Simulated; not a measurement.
**LaAlO3: point defects**

Consider a 15-atom supercell of LaAlO₃ in the cubic perovskite structure (space group Pm-3m, No. 221; a = 3.812 Å) at its relaxed geometry.

One neutral defect a cell, atoms relaxed at fixed cell.

Computed with PBE (PAW, no SOC).

| case | pressure | largest displacement of a host atom from its site in the perfect cell |
|---|---|---|
| perfect supercell | 0.0 GPa | – |
| Li interstitial (started 1.65 Å from the nearest host atom) | 11.2 GPa | 0.41 Å |
| O on a La site (antisite) | -1.3 GPa | 0.12 Å |
| Al vacancy, symmetric start | 1.6 GPa | 0.15 Å |
| H interstitial (started 1.65 Å from the nearest host atom) | 5.8 GPa | 0.13 Å |

Other magnetic orders, which the real material may have, were not ruled out. The cell is small, so the values are those of an ordered compound at a high defect concentration; dilute-limit values will differ. The mesh was chosen for an insulator and is coarse for the gapless case. Defects with a symmetric start kept the site's symmetry and may sit on a saddle; the others started slightly shaken. Seeded moments were not kept for Li interstitial (started 1.65 Å from the nearest host atom) and H interstitial (started 1.65 Å from the nearest host atom). Many cubic perovskites are stable only at high temperature; tilts and polar distortions were not tested.
